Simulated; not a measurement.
The parent structure is KTaO$_{3}$ in the cubic perovskite structure (space group Pm-3m, No. 221; a = 3.989 Å).

Calculations: r2SCAN, no SOC, earlier PAW set.

For the base:

```
Item                                    Value
----------------------------  ---------------
Gap between the host's bands          2.64 eV
Gap character                 indirect, R → Γ
```

Perturbation: hole doping at 7.0×10^21 cm⁻³ (0.444 per cell), with a uniform compensating background at fixed cell and a 300 K Fermi–Dirac width.

### Question
Predict the new Fermi level from band edge.

### Answer
The Fermi level relative to the doped band's edge (positive inside the band; to 0.05 eV) amounts to +0.20 eV.

### Question
How does this affect the gap between the host's bands?

### Answer
The gap between the host's bands grows by 0.26 eV (2.64 eV → 2.90 eV).

### Question
Estimate the effect on the gap character.

### Answer
The gap character remains indirect, R → Γ.

Charged cell with a jellium background: band edges are those of the host's band count, energies are not comparable with the neutral cell, and many-body gap narrowing is missing. Spin-orbit coupling, missing from the scalar runs, can matter with Ta. No phonon test of stability was made.
